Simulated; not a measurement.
A computed series for MgO: alloy series

The parent structure is MgO in the rock salt structure (space group Fm-3m, No. 225).

```
CELL_PARAMETERS angstrom
      0.00000     2.10219     2.10219
      2.10219     0.00000     2.10219
      2.10219     2.10219     0.00000
ATOMIC_POSITIONS crystal
  O  0.00000 0.00000 0.00000
  Mg 0.50000 0.50000 0.50000
```

The other end (x = 1) is BaO in the rock salt structure (space group Fm-3m, No. 225): 21.30 Å³/atom, gap 2.38 eV.

Ba replaces a fraction x of Mg; each row is one arrangement (x, atoms in the cell, starting space group or random), fully relaxed.

The values are results of r2SCAN (plane waves to 500 eV, PAW, spin-orbit coupling left out), not measurements.

Candidates:
(a) x(Ba) = 0.5, 8 atoms, C2/m
(b) x(Ba) = 0.667, 6 atoms, I4/mmm
(c) x(Ba) = 0.5, 4 atoms, P4/mmm

Q: Order them by mixing energy, highest first.

A: (c) x(Ba) = 0.5, 4 atoms, P4/mmm (+0.680 eV/atom), (a) x(Ba) = 0.5, 8 atoms, C2/m (+0.364 eV/atom), (b) x(Ba) = 0.667, 6 atoms, I4/mmm (+0.285 eV/atom)

These are small ordered cells, not random alloys; other orderings at the same x differ. Whether these cells are dynamically stable was not tested.

The program is a code for electronic structure.
